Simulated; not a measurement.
A run: Nb with a change (Nb → Sc); PBEsol (plane waves to 420 eV, PAW, no spin-orbit coupling).

Input:

Input:
```yaml
crystal:
  lattice:
    - [-1.8138349282, 1.8138349282, 1.8138349282]
    - [1.8138349282, -1.8138349282, 1.8138349282]
    - [1.8138349282, 1.8138349282, -1.8138349282]
  atoms:
    - { symbol: Sc, position: [0, 0, 0] }
basis: { ecutwfc: 420, ecutrho_ratio: 4, xc_grid: 2, fft_grid_basis: typed }
kpoints: { mp_grid: { grid: [18, 18, 18] } }
hamiltonian:
  xc: pbesol
  dispersion: none
  pseudopotentials: { kind: paw }
scf: { occupations: { method: fermi_dirac, width: 0.05 }, convergence: { dr2_threshold: 0.0000000001 } }
output: { forces: true, stress: true }
checkpoint: { write: state.ck, write_every: 1000 }
```

Output (explanatory and most iteration lines left out):

```
Pseudopotential: Sc, paw, valence charge 11
Crystal: 1 atoms, lattice volume = 23.870 Å³
Basis set: ecut = 420 eV, 459 PW (Γ), exchange–correlation on 48×48×48 points (8 copies of the dense FFT grid, shifted against one another)
Bands: 10, of which v1, the nominal top of the filled ones, is band 6 counted from 1 (5 counted from 0)
Symmetry: 48 space group operations
Space group: Im-3m (ITA 229), of the structure as read, at distance tolerance 2.9e-5 Å
k-points: 195 of 5832
Functional: x = pbesol(κ = 0.804, μ = 0.12345679012345678), c = pbesol(β = 0.046)
SCF iter   1: F=—  HF=-2111.269481 eV  |F-HF|=—  |Δ(HF+E_count)|=         —  Δρ=3.97e-3  dr2=3.51e-3  ethr=1.77e-3  ⟨swp⟩=4.2  Hψ=10182  notcnv=0
SCF iter   2: F=—  HF=-2111.267774 eV  |F-HF|=—  |Δ(HF+E_count)|=   1.71e-3  Δρ=7.75e-4  dr2=8.03e-5  ethr=3.19e-5  ⟨swp⟩=3.0  Hψ=5345  notcnv=0  defer=5
SCF 1 converged in 6 iterations: F = -2111.267784 eV  dr2 = 2.31e-11
SCF converged after 6 iterations
Free energy (F): -2111.267784 eV
Internal energy: -2111.246830 eV  (E = F + TS)
E sigma→0 (E₀):  -2111.257307 eV
Entropy (-TS):   -0.020953 eV (-20.953 meV/atom)
Fermi energy:    9.638337 eV
--- Forces (eV/Å), atoms counted from 1 ---
  atom   1  Sc    -0.00000000     0.00000000     0.00000000
--- Stress (GPa, compression-positive) ---
       -0.002005      -0.000000      -0.000000
       -0.000000      -0.002005       0.000000
       -0.000000       0.000000      -0.002005
  P = ⅓ Tr σ = -0.0020 GPa (-0.020 kbar)
```

No phonon test of stability was made. All final runs are without spin polarisation. The cell was made from Nb by this change: Nb → Sc; the result is bcc Sc, the structure of scandium's high-temperature β phase; at room temperature Sc is hcp. Sc has a high density of states at the Fermi level and may be magnetic at this level.
